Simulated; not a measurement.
A structure of (SrSe)6/(PbTe)6 rock salt (001) superlattice on SrSe off equilibrium:

```yaml
crystal:
  lattice:
    - [4.45038, 0.00000, 0.00000]
    - [0.00000, 4.45038, 0.00000]
    - [0.00000, 0.00000, 39.08711]
  atoms:
    - { symbol: Sr, position: [0.00000, 0.00000, 0.00000] }
    - { symbol: Se, position: [0.50000, 0.50000, 0.00000] }
    - { symbol: Sr, position: [0.50000, 0.50000, 0.08051] }
    - { symbol: Se, position: [0.00000, 0.00000, 0.08051] }
    - { symbol: Sr, position: [0.00000, 0.00000, 0.16102] }
    - { symbol: Se, position: [0.50000, 0.50000, 0.16102] }
    - { symbol: Sr, position: [0.50000, 0.50000, 0.24153] }
    - { symbol: Se, position: [0.00000, 0.00000, 0.24153] }
    - { symbol: Sr, position: [0.00000, 0.00000, 0.32204] }
    - { symbol: Se, position: [0.50000, 0.50000, 0.32204] }
    - { symbol: Sr, position: [0.50000, 0.50000, 0.40255] }
    - { symbol: Se, position: [0.00000, 0.00000, 0.40255] }
    - { symbol: Pb, position: [0.00000, 0.00000, 0.48588] }
    - { symbol: Te, position: [0.50000, 0.50000, 0.48588] }
    - { symbol: Pb, position: [0.50000, 0.50000, 0.57204] }
    - { symbol: Te, position: [0.00000, 0.00000, 0.57204] }
    - { symbol: Pb, position: [0.00000, 0.00000, 0.65819] }
    - { symbol: Te, position: [0.50000, 0.50000, 0.65819] }
    - { symbol: Pb, position: [0.50000, 0.50000, 0.74435] }
    - { symbol: Te, position: [0.00000, 0.00000, 0.74435] }
    - { symbol: Pb, position: [0.00000, 0.00000, 0.83051] }
    - { symbol: Te, position: [0.50000, 0.50000, 0.83051] }
    - { symbol: Pb, position: [0.50000, 0.50000, 0.91667] }
    - { symbol: Te, position: [0.00000, 0.00000, 0.91667] }
```

These are PBE (plane waves to 420 eV, PAW) values and carry that method's errors. Spin–orbit coupling is left out. Its k-point mesh 7×7×1, Fermi–Dirac width 0.01 eV.

Question: What forces act on the atoms (eV/Å, in the order given), and what is the pressure?

Answer: 
```
atom     Fx     Fy      Fz
----  -----  -----  ------
Sr1   0.000  0.000   0.197
Se2   0.000  0.000  -0.146
Sr3   0.000  0.000   0.008
Se4   0.000  0.000   0.008
Sr5   0.000  0.000  -0.002
Se6   0.000  0.000  -0.002
Sr7   0.000  0.000   0.002
Se8   0.000  0.000   0.002
Sr9   0.000  0.000  -0.008
Se10  0.000  0.000  -0.008
Sr11  0.000  0.000  -0.197
Se12  0.000  0.000   0.146
Pb13  0.000  0.000  -0.084
Te14  0.000  0.000   0.333
Pb15  0.000  0.000   0.044
Te16  0.000  0.000   0.007
Pb17  0.000  0.000   0.002
Te18  0.000  0.000  -0.006
Pb19  0.000  0.000  -0.002
Te20  0.000  0.000   0.006
Pb21  0.000  0.000  -0.044
Te22  0.000  0.000  -0.007
Pb23  0.000  0.000   0.084
Te24  0.000  0.000  -0.333
```

Pressure: 1.82 GPa.
